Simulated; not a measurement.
## ScAl₂ in the cubic Laves (MgCu2 type) structure (space group Fd-3m, No. 227; a cell from a computed database, its experimental status unchecked)

Space group Fd-3m, origin choice 1 (No. 227); a = b = c = 7.527 Å, α = β = γ = 90.00°

```tsv
atom	site	symmetry	x	y	z
Sc	8b	-43m	0.5000	0.5000	0.5000
Al	16c	.-3m	0.1250	0.1250	0.1250
```
(The calculation used a cell of 6 atoms; values per cell refer to that cell.)

Computed with PBEsol (PAW; 420 eV plane waves; no SOC). k-mesh 11×11×11 (Γ-centred); smearing 0.05 eV (Fermi–Dirac).

- Volume per atom = 17.77 Å³
- Density = 3.08 g/cm³
- Band gap = zero
- Total energy = -1053.979 eV/atom (σ→0; compares only within this code and set-up)

Whether these cells are dynamically stable was not tested. All final runs are without spin polarisation.
